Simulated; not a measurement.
Al (fcc), Σ29 (730) [001] symmetric tilt. One Fe atom replaces one Al atom in a bicrystal of 62 atoms (one solute to 62 Å² of one boundary, a high coverage); atoms relaxed, cell held. Energies count from the site farthest from both boundaries, which lies only 4.3 Å away; negative means that the solute is drawn to the site. The cell is neutral. k-points: Γ-centred 2×8×2 mesh; occupations: Fermi-Dirac, 0.10 eV; spin-polarised, moments started parallel. No spin-orbit coupling.

Sites tried, by distance from the nearest boundary plane (Å): 0.00, 0.00, 1.28, 1.79.

### Question
Does Fe segregate by PBE, and with what energy at each site?

### Answer
0.00 Å: -0.40 eV; 0.00 Å: 0.96 eV; 1.28 Å: -0.37 eV; 1.79 Å: 0.51 eV. The most favoured site tried binds it by 0.40 eV.
